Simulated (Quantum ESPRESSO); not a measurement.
**Several settings converged on ZnS (P3m1, 4 atoms in the cell)**

```
ZnS
1.0
    1.90045    -3.29168     0.00000
    1.90045     3.29168     0.00000
    0.00000     0.00000     6.22870
Zn S
2 2
Direct
  0.66667   0.33333   0.50803
  0.33333   0.66667   0.00000
  0.66667   0.33333   0.87500
  0.33333   0.66667   0.37500
```

Base method: PBEsol, GBRV 1.5 ultrasoft (PBESOL) pseudopotentials (plane waves; Quantum ESPRESSO).

Base settings: ecutwfc = 50 Ry; ecutrho = 250 Ry; occupations = smearing; smearing = fermi-dirac; degauss = 0.00147 Ry; potentials = {Zn: zn_pbesol_v1.uspp.F.UPF, S: s_pbesol_v1.4.uspp.F.UPF}; K_POINTS = automatic 3 3 2 0 0 0; conv_thr = 1e-10 Ry; mixing_beta = 0.7.

The count of work is k-points × plane waves × bands × iterations; it is no time. Core times come from one kind of shared machine, to one figure; runs under 30 s give none.

**Shifted k-point meshes**

Only quantities that move along the ladder and can be compared are tabulated.

```csv
K_POINTS,free energy less the last step's (meV/atom),pressure (GPa),largest difference of a force vector from the last step's (eV/Å),count of work / last,core time / last (rough)
automatic 2 2 1 1 1 1,-37.34,-1.84,0.143,0.0047,–
automatic 4 4 2 1 1 1,-3.41,-1.24,0.006,0.024,–
automatic 5 5 3 1 1 1,-1.50,-1.22,0.002,0.052,0.10
automatic 6 6 4 1 1 1,-0.29,-1.21,0.001,0.100,0.2
automatic 8 8 4 1 1 1,-0.04,-1.21,0.000,0.17,0.3
automatic 10 10 5 1 1 1,-0.01,-1.21,0.000,0.33,0.5
automatic 12 12 6 1 1 1,0.00,-1.21,0.000,0.56,0.6
automatic 14 14 8 1 1 1,0.00,-1.21,0.000,1.0,1
```

Coarsest K_POINTS that holds the pressure within 0.2 GPa of the last step, with all finer ones: automatic 4 4 2 1 1 1, at 0.024 of the last step's count of work; the step before is off by 0.63 GPa.

Coarsest K_POINTS that holds the forces within 0.01 eV/Å of the last step, with all finer ones: automatic 4 4 2 1 1 1, at 0.024 of the last step's count of work; the step before is off by 0.14 eV/Å.

Coarsest K_POINTS that holds the free energy within 1 meV/atom of the last step, with all finer ones: automatic 6 6 4 1 1 1, at 0.100 of the last step's count of work and about 0.2 of the last step's time; the step before is off by 1.5 meV/atom.

**The SCF threshold**

The mesh stays at the base's, so the ladder's end is converged at best in this setting alone.

Only quantities that move along the ladder and can be compared are tabulated; the gap is left out on so coarse a mesh.

| conv_thr | free energy less the last step's (meV/atom) | largest difference of a force vector from the last step's (eV/Å) | count of work / last |
|---|---|---|---|
| 0.0073 Ry | 8.84 | 0.285 | 0.23 |
| 0.00073 Ry | 0.26 | 0.085 | 0.31 |
| 7.3e-05 Ry | 0.04 | 0.055 | 0.38 |
| 7.3e-06 Ry | 0.01 | 0.069 | 0.46 |
| 7.3e-07 Ry | 0.00 | 0.013 | 0.54 |
| 7.3e-09 Ry | 0.00 | 0.001 | 0.69 |
| 1e-10 Ry | 0.00 | 0.000 | 0.85 |
| 7.3e-12 Ry | 0.00 | 0.000 | 0.92 |
| 7.3e-14 Ry | 0.00 | 0.000 | 1.0 |

Coarsest conv_thr that holds the forces within 0.01 eV/Å of the last step, with all finer ones: 7.3e-09 Ry; the step before is off by 0.013 eV/Å.

Coarsest conv_thr that holds the free energy within 2 meV/atom of the last step, with all finer ones: 0.00073 Ry, at 0.31 of the last step's count of work; the step before is off by 8.8 meV/atom.

**The width of Fermi-Dirac smearing**

The mesh stays at the base's, so the ladder's end is converged at best in this setting alone.

Only quantities that move along the ladder and can be compared are tabulated; the gap is left out on so coarse a mesh.

```csv
degauss,free energy less the last step's (meV/atom),pressure (GPa),largest difference of a force vector from the last step's (eV/Å)
0.073499 Ry,-230.44,2.03,0.059
0.036749 Ry,-14.37,-0.15,0.017
0.0147 Ry,-0.12,-0.52,0.001
0.0073499 Ry,0.00,-0.53,0.000
```

Widest degauss that holds the free energy within 2 meV/atom of the last step, with all finer ones: 0.0147 Ry; the step before is off by 14 meV/atom.

Widest degauss that holds the pressure within 0.2 GPa of the last step, with all finer ones: 0.0147 Ry; the step before is off by 0.38 GPa.

Widest degauss that holds the forces within 0.02 eV/Å of the last step, with all finer ones: 0.036749 Ry; the step before is off by 0.059 eV/Å.

On the base run: the starting cell has typed, rounded lattice constants, without a prior relaxation at this level. Its lattice was rescaled by up to half a per cent. One atom was moved a little off its site on purpose.
